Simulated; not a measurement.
Worked calculations on one periodic cell of amorphous silicon nitride (Si45N60): Si45N60, 105 atoms, volume 1189.7 Å³, made by a melt-quench on the CHGNet potential and relaxed with DFT. The numbers are results of PBE, scalar-relativistic without spin-orbit coupling (plane waves to 420 eV, PAW), not measurements. Sampling: a 2×2×2 Γ-centred mesh; Fermi-Dirac width 0.02 eV; no spin polarisation. The cell is small and was quenched far faster than a real film, so it is one sample of the glass.

Task: What are its mass density and number density?

Result: Mass: 45 × 28.085 + 60 × 14.007 = 2104.2 u. With 1 u/Å³ = 1.66054 g/cm³ the density is 2104.2 × 1.66054 / 1189.7 = 2.94 g/cm³; the number density is 105 / 1189.7 = 0.0883 atoms/Å³.

Total energies at the same level (extrapolated to zero smearing): the glass cell -51727.336 eV at -2.0 GPa; beta Si3N4, relaxed, -6901.8097 eV for 14 atoms.

Task: How much energy would crystallisation to that phase release at 0 K?

Result: Per atom: -51727.336/105 − (-6901.8097/14) = -492.6413 − (-492.9864) = +0.345 eV. A formula unit has 7 atoms, so this is 2.416 eV, or 233 kJ/mol (1 eV = 96.485 kJ/mol). Slower cooling tends to lower it.

Task: Count formal charges (Si +4, N -3). What does the count lead one to expect at the Fermi level, and what does the calculation give?

Result: 45 × (+4) + 60 × (-3) = 0. The charges balance, so the anion-derived valence states can be full and a gap can open. The calculation finds a gap of 2.39 eV between the highest filled and lowest empty level on this mesh. The cell has 0 cation-cation bonds.

Cut-offs for bonds: Si-Si 2.60 Å, Si-N 2.12 Å, N-N 1.70 Å. Two cations that share two anions don't count as bonded, nor two that share one unless they lie closer than Si-Si 2.38 Å. Counted neighbours: Si: 42 with 4, 3 with 5; N: 2 with 2, 53 with 3, 5 with 4.

Task: Set the mean coordination against the 8 − N rule, and count mechanical constraints (r/2 for stretching, 2r − 3 for bending at each atom with r ≥ 2) against the 3 degrees of freedom.

Result: The rule gives (45 × 4 + 60 × 3)/105 = 3.43; the cell has 366/105 = 3.49. Summing the constraints over the counted atoms gives 600.0/105 = 5.71 per atom, so by this count the network is rigid and over-constrained. The count takes every angle as intact, which overstates rigidity where angles are soft (at bridging oxygen, at over-coordinated atoms).

The cell was scaled and its atoms relaxed again at each volume (the zone centre alone): 1154.0 Å³, 2.15 GPa; 1189.7 Å³, -2.13 GPa; 1261.1 Å³, -9.07 GPa.

Task: Estimate the bulk modulus over this range from B = −dP/d ln V.

Result: Between the ends: −(-9.07 − 2.15) / ln(1261.1/1154.0) = 127 GPa, a mean over the range at 0 K with the atoms relaxed.
